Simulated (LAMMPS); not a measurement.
Uniaxial tests with the axis varied; first case: a wire of InP (zinc blende), 30 Å across along [-1-12] of the conventional cell, 2912 atoms, pulled at 1e+09 /s and 300 K to an engineering strain of 0.35. The wires differ in composition too: 1498 In and 1414 P along [-1-12], 1424 In and 1280 P along [001], 1359 of each along [111]. So the differences between rows aren't due to the axis alone.

All values are model results, not measurements: classical MD, pair style vashishta, file InP.vashishta; code LAMMPS.

```tsv
axis	first peak stress	Young's modulus	strain at first peak
-1-12	2.7 GPa	47 GPa	0.090
001	2.5 GPa	24 GPa	0.19
111	4.8 GPa	63 GPa	0.083
```
